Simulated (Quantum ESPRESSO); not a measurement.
Worked example: self-consistent single point of Hf (P6_3/mmc, 2 atoms in the cell) in Quantum ESPRESSO

Level of theory: PBE, SSSP 1.1.2 efficiency (PBE) pseudopotentials (plane waves; Quantum ESPRESSO).

This input was run:

```fortran
&CONTROL
  calculation = 'scf',
  prefix = 'hf',
  outdir = './tmp/',
  pseudo_dir = './',
  tprnfor = .true.,
  tstress = .true.,
/
&SYSTEM
  ibrav = 4,
  A = 3.2059499173,
  C = 5.0752500000,
  nat = 2,
  ntyp = 1,
  ecutwfc = 60,
  occupations = 'smearing',
  smearing = 'fd',
  degauss = 0.0073499,
/
&ELECTRONS
  conv_thr = 1.0d-10,
/
ATOMIC_SPECIES
Hf   178.4900  Hf-sp.oncvpsp.upf
ATOMIC_POSITIONS {angstrom}
Hf    0.0000000000    1.8509560477    1.2688125000
Hf    1.6029749586    0.9254780239    3.8064375000
K_POINTS {automatic}
8 8 5  0 0 0
```

Output (repeated stretches shortened):

```
     G-vector sticks info
     --------------------
     sticks:   dense  smooth     PW     G-vecs:    dense   smooth      PW
     Sum         595     595    187                19025    19025    3091

     bravais-lattice index     =            4
     lattice parameter (alat)  =       6.0584  a.u.
     unit-cell volume          =     304.8584 (a.u.)^3
     number of atoms/cell      =            2
     number of atomic types    =            1
     number of electrons       =        24.00
     number of Kohn-Sham states=           16
     kinetic-energy cutoff     =      60.0000  Ry
     charge density cutoff     =     240.0000  Ry
     scf convergence threshold =      1.0E-10
     mixing beta               =       0.7000
     number of iterations used =            8  plain     mixing
     Exchange-correlation= PBE
                           (   1   4   3   4   0   0   0)

     crystal axes: (cart. coord. in units of alat)
               a(1) = (   1.000000   0.000000   0.000000 )
               a(2) = (  -0.500000   0.866025   0.000000 )
               a(3) = (   0.000000   0.000000   1.583072 )

     reciprocal axes: (cart. coord. in units 2 pi/alat)
               b(1) = (  1.000000  0.577350 -0.000000 )
               b(2) = (  0.000000  1.154701  0.000000 )
               b(3) = (  0.000000 -0.000000  0.631683 )

     ./Hf-sp.oncvpsp.upf
     Pseudo is Norm-conserving + core correction, Zval = 12.0
     Using radial grid of 1656 points,  8 beta functions with:

     atomic species   valence    mass     pseudopotential
     Hf               12.00   178.49000     Hf( 1.00)

     24 Sym. Ops., with inversion, found (12 have fractional translation)

   Cartesian axes

     site n.     atom                  positions (alat units)
         1        Hf     tau(   1) = (   0.0000000   0.5773503   0.3957680  )
         2        Hf     tau(   2) = (   0.5000000   0.2886751   1.1873041  )

     number of k points=    30  Fermi-Dirac smearing, width (Ry)=  0.0073
                       cart. coord. in units 2pi/alat
        k(    1) = (   0.0000000   0.0000000   0.0000000), wk =   0.0062500
        k(    2) = (   0.0000000   0.0000000   0.1263366), wk =   0.0125000
        k(    3) = (   0.0000000   0.0000000   0.2526733), wk =   0.0125000
   [... 27 lines left out ...]

     Dense  grid:    19025 G-vectors     FFT dimensions: (  30,  30,  48)

     Initial potential from superposition of free atoms

     starting charge      23.9963, renormalised to      24.0000

     Self-consistent Calculation

     iteration #  1     ecut=    60.00 Ry     beta= 0.70
     Davidson diagonalization with overlap
     ethr =  1.00E-02,  avg # of iterations =  2.4

     Threshold (ethr) on eigenvalues was too large:
     Diagonalizing with lowered threshold

     Davidson diagonalization with overlap
     ethr =  1.30E-04,  avg # of iterations =  4.1

     total energy              =    -225.65726823 Ry
     estimated scf accuracy    <       0.04180652 Ry

     iteration #  2     ecut=    60.00 Ry     beta= 0.70
     Davidson diagonalization with overlap
     ethr =  1.74E-04,  avg # of iterations =  2.0

     total energy              =    -225.66262321 Ry
     estimated scf accuracy    <       0.00114971 Ry

     iteration #  3     ecut=    60.00 Ry     beta= 0.70
     Davidson diagonalization with overlap
     ethr =  4.79E-06,  avg # of iterations =  3.9

     total energy              =    -225.66273507 Ry
     estimated scf accuracy    <       0.00005680 Ry

   [... 2 blocks of this kind left out ...]

     iteration #  6     ecut=    60.00 Ry     beta= 0.70
     Davidson diagonalization with overlap
     ethr =  1.59E-10,  avg # of iterations =  4.0

     total energy              =    -225.66275560 Ry
     estimated scf accuracy    <          6.4E-10 Ry

     iteration #  7     ecut=    60.00 Ry     beta= 0.70
     Davidson diagonalization with overlap
     ethr =  2.68E-12,  avg # of iterations =  4.8

     End of self-consistent calculation

          k = 0.0000 0.0000 0.0000 (  2417 PWs)   bands (ev):

   -47.4891 -47.4211 -16.5861 -15.8654 -15.8654 -15.7454 -15.7416 -15.7416
     7.1155  10.7837  15.0557  15.6511  15.6511  15.9189  16.4619  16.4619

          k = 0.0000 0.0000 0.1263 (  2394 PWs)   bands (ev):

   -47.4826 -47.4277 -16.5105 -15.8537 -15.8537 -15.8309 -15.7535 -15.7535
     7.4745  10.5598  14.6489  15.4942  15.4942  15.6115  16.1887  16.1887

   [... 28 blocks of this kind left out ...]

     the Fermi energy is    14.4566 ev

!    total energy              =    -225.66275560 Ry
     estimated scf accuracy    <          3.1E-11 Ry
     smearing contrib. (-TS)   =      -0.00375269 Ry
     internal energy E=F+TS    =    -225.65900290 Ry

     The total energy is F=E-TS. E is the sum of the following terms:
     one-electron contribution =     -41.48310829 Ry
     hartree contribution      =      28.51224385 Ry
     xc contribution           =     -56.99739436 Ry
     ewald contribution        =    -155.69074411 Ry

     convergence has been achieved in   7 iterations

     Forces acting on atoms (cartesian axes, Ry/au):

     atom    1 type  1   force =     0.00000000    0.00000000    0.00000000
     atom    2 type  1   force =     0.00000000    0.00000000    0.00000000

     Total force =     0.000000     Total SCF correction =     0.000000

          total   stress  (Ry/bohr**3)                   (kbar)     P=       -1.49
  -0.00000669   0.00000000   0.00000000           -0.98        0.00        0.00
   0.00000000  -0.00000669   0.00000000            0.00       -0.98        0.00
  -0.00000000  -0.00000000  -0.00001709           -0.00       -0.00       -2.51

   JOB DONE.
```

The run converged in 7 iterations.

The starting cell has typed, rounded lattice constants, without a prior relaxation at this level. Its lattice was rescaled by up to half a per cent.
